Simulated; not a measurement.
KBr: biaxial strain +2.00 %, plane normal [001], relaxed out of plane

The reference is KBr in the rock salt structure (space group Fm-3m, No. 225; a = 6.705 Å). Axes: x, y, z lie along the cube axes.

Perturbation: biaxial strain +2.00 %, plane normal [001], relaxed out of plane (Cartesian); in-plane vectors clamped, the third vector and the atoms free.

Calculations: PBE (plane waves to 420 eV, PAW, spin-orbit coupling left out). Settings: 9×9×9 k-points, 0.05 eV Fermi–Dirac smearing.

```tsv
quantity	base	changed	shift
volume per atom	37.69 Å³	38.95 Å³	+1.267 Å³
space group	Fm-3m (No. 225)	I4/mmm (No. 139)	–
shortest interatomic distance	3.353 Å	3.331 Å	-0.022 Å
energy relative to the base (free energy F)	0 meV/atom	+2.9 meV/atom	+2.9 meV/atom
pressure (mean of the normal stresses, compression positive)	0.00 GPa	-0.39 GPa	-0.39 GPa
band gap	4.31 eV	4.23 eV	-0.086 eV
gap character	direct at Γ	direct at Γ	–
out-of-plane strain	–	-0.65 %	–
ratio −ε⊥/ε∥	–	0.33	–
mean in-plane stress (compression positive)	–	-0.6 GPa	–
```

Semilocal Kohn–Sham gaps tend to fall short of experiment. Stability against distortions was not tested. Labels are those of the standard path for the cell's own space group.

The program is a first-principles code.
